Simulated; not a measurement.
The reference is Be$_{2}$C (space group Fm-3m, No. 225; a = 4.3107 Å). Axes: x, y, z lie along the cube axes.

Modification: biaxial strain −2.79 %, plane normal [001], relaxed out of plane (Cartesian); in-plane vectors clamped, the third vector and the atoms free.

Levels (PAW): PBEsol (420 eV, scalar-relativistic without spin-orbit coupling); HSE06 (420 eV, no spin-orbit coupling).

The geometry is relaxed with PBEsol.

| Item | Result |
|---|---|
| PBEsol lowest conduction level above the VBM at special points | X 0.87 eV; M 1.30 eV; S 3.78 eV; Γ 3.98 eV |

With HSE06 at the same geometry, the lowest conduction level above the VBM at special points becomes X 1.71 eV; M 2.16 eV; S 4.77 eV; Γ 5.03 eV (PBEsol: X 0.87 eV; M 1.30 eV; S 3.78 eV; Γ 3.98 eV).

Single points use the geometry relaxed with PBEsol. HSE06 was sampled on its mesh, a few special points and the semilocal edge points, so its gap is an upper bound. The levels and masses belong to the bands next to the band gap. No phonon test of stability was made. k-point labels follow each cell's own Brillouin zone.
